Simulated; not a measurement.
The parent structure is SiC in the zinc blende structure (space group F-43m, No. 216; a = 4.380 Å). Axes: x, y, z lie along the cube axes.

(Cell as relaxed with PBE.)

Levels (PAW, earlier PAW set): PBE (420 eV, without spin-orbit coupling); r2SCAN (500 eV, without spin-orbit coupling).

Each level relaxes its own structure.

```csv
base,PBE,r2SCAN
volume per atom,10.50 Å³,10.34 Å³
lattice parameter a,4.380 Å,4.357 Å
band gap,1.37 eV,1.71 eV
```

It is then changed as follows: strain tensor (xx, yy, zz, yz, xz, xy) = (−1.57, +0.90, −0.58, +0.34, −1.14, −0.42) %; the atoms relax in the strained cell.

```tsv
quantity	PBE	r2SCAN
pressure (mean of the normal stresses, compression positive)	28.2 kbar	30.2 kbar
shift of the gap caused by the change	-0.29 eV	-0.30 eV
energy relative to the base (free energy F)	+8.9 meV/atom	+9.6 meV/atom
valence-band top at Γ (three highest levels, from the VBM)	0.00, -0.21, -0.31 eV	0.00, -0.21, -0.32 eV
```

PBE's pressure lies 2.0 kbar below r2SCAN's; PBE's energy relative to the base lies 0.6 meV/atom below r2SCAN's. Neither level is exact; r2SCAN is the comparison here, not a measurement.

Whether these cells are dynamically stable was not tested.
